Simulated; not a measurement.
Cost and result by functional for the surface energy of the (110) surface of rock-salt ZrC in its 1x1 cell (cut with top plane C + Zr, bottom plane C + Zr), outermost plane spacing 1.66 Å in the ideal cut, in the program (plane waves, PAW). Single points on the PBE structure, on one kind of machine; costs are rough ratios of the slab run's core time (references not counted) to the cheapest single point. r2SCAN's cost holds its higher cutoff (500 against 420 eV). Differences are taken against r2SCAN for comparison alone: no measured value is at hand, so the table doesn't rank accuracy.

Model: 14-atom slab, C7Zr7, 10.0 Å thick at the start (thin: gaps and levels are the slab's own), 11x8x1 mesh, Fermi-Dirac 0.1 eV, dipole correction, all atoms relaxed; start symmetry kept, larger cells not searched; no spin, no spin-orbit, no U. These notes are the PBE run's.

```
functional                     relative cost  surface energy (J/m²)  less r2SCAN (J/m²)
-----------------------------  -------------  ---------------------  ------------------
LDA                                        1                   3.64                0.17
RPBE                                       1                   3.03               -0.44
PBEsol                                     1                   3.50                0.03
r2SCAN                                     2                   3.47                0.00
PBE (the relaxed run's value)              –                   3.23               -0.23
```

The values span 0.61 J/m², while the single points' costs differ by a factor of roughly 2. Differences are of unrounded values.

The program is a first-principles code.
